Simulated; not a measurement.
Starting geometry of a relaxation of a model of amorphous Ta8Si10O40, as a machine-learned potential (CHGNet) left it. It is a model cell: composition and starting density were chosen by hand, and all elements were melted together.

```
CELL_PARAMETERS angstrom
      9.38220     0.00000     0.00000
      0.00000     9.38220     0.00000
      0.00000     0.00000     9.38220
ATOMIC_POSITIONS crystal
  Ta 0.85676 0.42366 0.04278
  Ta 0.58385 0.00682 0.18932
  Ta 0.05208 0.73240 0.17490
  Ta 0.25351 0.62298 0.78770
  Ta 0.25020 0.95892 0.96526
  Ta 0.77826 0.07631 0.85109
  Ta 0.87429 0.72833 0.70150
  Ta 0.34883 0.74460 0.39261
  Si 0.48521 0.94637 0.69485
  Si 0.98249 0.19000 0.55070
  Si 0.17891 0.30344 0.92787
  Si 0.27138 0.06026 0.47273
  Si 0.28869 0.30674 0.25450
  Si 0.63500 0.54157 0.50494
  Si 0.85795 0.94199 0.39955
  Si 0.57950 0.63907 0.77218
  Si 0.00707 0.43304 0.35972
  Si 0.59573 0.37355 0.25158
  O  0.69088 0.95934 0.35781
  O  0.59724 0.06083 0.76643
  O  0.91918 0.85175 0.26555
  O  0.52648 0.64319 0.41498
  O  0.74055 0.62697 0.83892
  O  0.89005 0.86615 0.55093
  O  0.24478 0.29877 0.08817
  O  0.89039 0.15428 0.69398
  O  0.44351 0.63740 0.87637
  O  0.17279 0.38652 0.35060
  O  0.55643 0.50703 0.65802
  O  0.18315 0.13387 0.88265
  O  0.42768 0.40781 0.26116
  O  0.31323 0.14884 0.32657
  O  0.71156 0.98482 0.03949
  O  0.04624 0.63981 0.73054
  O  0.19094 0.74573 0.94688
  O  0.34404 0.90188 0.78500
  O  0.12882 0.92473 0.12315
  O  0.77123 0.25567 0.94776
  O  0.87381 0.89528 0.82986
  O  0.42558 0.03092 0.55444
  O  0.15395 0.14981 0.56673
  O  0.94068 0.61600 0.05177
  O  0.92771 0.10055 0.41134
  O  0.99493 0.60266 0.33632
  O  0.58169 0.79797 0.68385
  O  0.66661 0.40100 0.40810
  O  0.78347 0.61583 0.55239
  O  0.44858 0.87253 0.27552
  O  0.92575 0.35845 0.21886
  O  0.01711 0.36076 0.93167
  O  0.60396 0.20258 0.22080
  O  0.41760 0.01722 0.04935
  O  0.95657 0.35851 0.50939
  O  0.29988 0.67024 0.59781
  O  0.21367 0.89989 0.43832
  O  0.24206 0.66841 0.24444
  O  0.25828 0.42009 0.82297
  O  0.67001 0.46532 0.12491
```

These are PBE, scalar-relativistic without spin-orbit coupling (plane waves to 420 eV, PAW) values and carry that method's errors. Sampling: the zone centre alone; Fermi-Dirac width 0.02 eV; no spin polarisation. The cell may change its shape at fixed volume.

Bonds are counted up to Ta-Ta 3.12 Å, Ta-Si 2.78 Å, Ta-O 2.60 Å, Si-Si 2.60 Å, Si-O 1.90 Å, O-O 1.58 Å. Two cations that share two anions don't count as bonded, nor two that share one unless they lie closer than Ta-Ta 3.04 Å, Ta-Si 2.71 Å, Si-Si 2.38 Å.

Problem. What does the relaxation do?

Solution. The energy falls by 17 meV/atom in 15 steps, and the largest force component goes from 0.48 to 0.018 eV/Å. The run converged. Stress components of up to 0.2 GPa stay. Mean coordination at one set of cut-offs (metal atoms count anions alone where O, N, F or Cl are present): Ta 5.12 to 5.38, Si 4.00 to 4.00, O 2.02 to 2.08.

Problem. Which 6 atoms move most, and how (Å, apart from the cell's own change and a common shift)?

Solution. 
```tsv
atom	dx	dy	dz
O23	0.03	-0.29	0.14
Ta1	-0.12	0.17	-0.15
Si16	0.02	-0.22	0.12
O57	-0.19	0.14	-0.03
O27	0.03	-0.21	0.06
O21	0.10	0.13	-0.14
```
